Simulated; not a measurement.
An input for Tl 2H with hex-E stacking, 11 layers:

Input:
```yaml
crystal:
  lattice:
    - [3.601228476, 0.000000028, 0.0]
    - [-1.800614264, 3.11875533, 0.0]
    - [0.0, 0.0, 30.77942497]
  atoms:
    - { symbol: Tl, position: [0.0, 0.0, 0.0] }
    - { symbol: Tl, position: [0.3333333, 0.6666667, 0.0909091] }
    - { symbol: Tl, position: [0.0, 0.0, 0.1818182] }
    - { symbol: Tl, position: [0.3333333, 0.6666667, 0.2727273] }
    - { symbol: Tl, position: [0.0, 0.0, 0.3636364] }
    - { symbol: Tl, position: [0.3333333, 0.6666667, 0.4545455] }
    - { symbol: Tl, position: [0.0, 0.0, 0.5454545] }
    - { symbol: Tl, position: [0.3333333, 0.6666667, 0.6363636] }
    - { symbol: Tl, position: [0.0, 0.0, 0.7272727] }
    - { symbol: Tl, position: [0.3333333, 0.6666667, 0.8181818] }
    - { symbol: Tl, position: [0.6666667, 1.3333333, 0.9090909] }
basis:
  ecutwfc: 420
  ecutrho_ratio: 4
  xc_grid: 2
kpoints:
  mp_grid: { grid: [21, 21, 2] }
hamiltonian:
  xc: pbe
  dispersion: none
  pseudopotentials: { kind: paw }
scf:
  n_extra_bands: 25
  occupations: { method: fermi_dirac, width: 0.05 }
output:
  forces: true
  stress: true
relax:
  f_tol: 0.01
  max_steps: 60
  cell: { fix: [a, b, gamma], stress_tol: 0.03 }
```

All values below come from PBE (plane waves to 420 eV, PAW). Spin–orbit coupling is left out. Its k-point mesh 21×21×2, Fermi–Dirac width 0.05 eV.

Q: What does the end of the output print (band table and long remarks left out, numbers rounded to eight decimals)?

A: 
```
SCF converged after 4 iterations
Free energy (F): -125885.631207 eV
Harris-Foulkes:  -125885.631207 eV  (|F-HF|=1.46e-11)
Internal energy: -125885.591088 eV  (E = F + TS)
E sigma→0 (E₀):  -125885.611148 eV
Entropy (-TS):   -0.040119 eV (-3.647 meV/atom)
Fermi energy:    9.108907 eV
--- Per-component energies (eV) ---
  E_band       = -85.037843
  E_kinetic    = 3663.311602
  E_local      = -10239.516855  (includes V_loc(G=0)·N_el)
  E_nonlocal   = 3488.404286
  E_hartree    = 3779.885738
  E_xc         = -2535.386794
  E_vxc        = -1559.646143  (∫ρ·V_xc dr)
  E_paw        = -111803.862594  (= ΣΔE_a)
  E_vpaw       = -2997.362431  (= ΣTr[D̂ρ^β])
  E_aug_tail   = 0.000366  (compensation charges beyond the density's cutoff)
  E_ewald      = -12238.426838
  E_smearing   = -0.040119  (= −TS)
  E_closure    = 0.000000  (closes the sum)
  Σ components = -125885.631207   (vs F -125885.631207, Δ=0.00e0)
--- Forces (eV/Å), atoms counted from 1 ---
  atom   1  Tl    0.00000000    0.00000000     0.00003160
  atom   2  Tl     0.00000000     0.00000000     0.00037749
  atom   3  Tl    0.00000000    0.00000000    -0.00040544
  atom   4  Tl     0.00000000     0.00000000     0.00066068
  atom   5  Tl    0.00000000    0.00000000    -0.00050860
  atom   6  Tl     0.00000000     0.00000000     0.00050860
  atom   7  Tl    0.00000000    0.00000000    -0.00066068
  atom   8  Tl     0.00000000     0.00000000     0.00040544
  atom   9  Tl    0.00000000    0.00000000    -0.00037749
  atom  10  Tl     0.00000000     0.00000000    -0.00003160
  atom  11  Tl     0.00000000    0.00000000     0.00000000
  max |Σ_I F_I| component: 9.25e-18 eV/Å
--- Stress (GPa, compression-positive) ---
       -0.121237       0.000000      0.000000
        0.000000      -0.121237       0.000000
       0.000000       0.000000       0.001838
  P = ⅓ Tr σ = -0.0802 GPa (-0.802 kbar)
--- Relaxed structure (3 steps of the walk, 3 accepted, 1 SCFs on fresh bases) ---
  F+E_penalty+E_count = -125885.63120744 eV   max|allowed force component| = 6.607e-4 eV/Å   (the final SCF, on the basis selected at the relaxed cell)
  cell:  # Å, volume = 346.1269 Å³
    - [3.60122848, 2.90111070e-8, 0.0]
    - [-1.80061426, 3.11875533, 0.0]
    - [0.0, 0.0, 30.81792687]
  atoms:
    - { symbol: Tl, position: [0.0, 0.0, 0.00103499] }
    - { symbol: Tl, position: [0.33333333, 0.66666667, 0.09205134] }
    - { symbol: Tl, position: [0.0, 0.0, 0.18218169] }
    - { symbol: Tl, position: [0.33333333, 0.66666667, 0.27278532] }
    - { symbol: Tl, position: [0.0, 0.0, 0.36363951] }
    - { symbol: Tl, position: [0.33333333, 0.66666667, 0.45454231] }
    - { symbol: Tl, position: [0.0, 0.0, 0.54539650] }
    - { symbol: Tl, position: [0.33333333, 0.66666667, 0.63600013] }
    - { symbol: Tl, position: [0.0, 0.0, 0.72613048] }
    - { symbol: Tl, position: [0.33333333, 0.66666667, 0.81714683] }
    - { symbol: Tl, position: [0.66666667, 1.33333333, 0.90909091] }
```

Cost: very roughly 5 core-minutes.
